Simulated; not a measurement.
Structures of equal composition on the (111)B surface of 3C silicon carbide (C plane on top): (√3x√3)R30° Au adatom at H3; (√3x√3)R30° Au adatom at T4. The slabs share one bottom face, and each structure is named by its start. These are constructed structures in small cells; real faces may alloy, dewet or reconstruct in larger ones, and not all known structures of the face are among them. Slabs of about 11 Å with all that they carry, Fermi-Dirac smearing of 0.025 eV. Bottom of the slabs: H caps. Relaxed from the named starts with such symmetry as they have, on meshes of like density; energies extrapolated to zero smearing; no spin-orbit coupling, no U. Spin-polarised runs, if any, are marked in brackets, and their order is one that fits the cell; the others ran without spin. Where a second, spin-polarised start was run, the lower counts.

Host crystal: 3C silicon carbide, with a band gap (PBE, scalar-relativistic without spin-orbit coupling).

All values below come from r2SCAN, at the PBE geometry (plane waves to 500 eV, PAW).

Task: Put the candidates in order of energy per 1x1 cell, lowest first, for r2SCAN, at the PBE geometry.

Result: (√3x√3)R30° Au adatom at H3 (0.000 eV, no gap over 0.04 eV on the mesh), (√3x√3)R30° Au adatom at T4 (0.031 eV, no gap over 0.04 eV on the mesh)
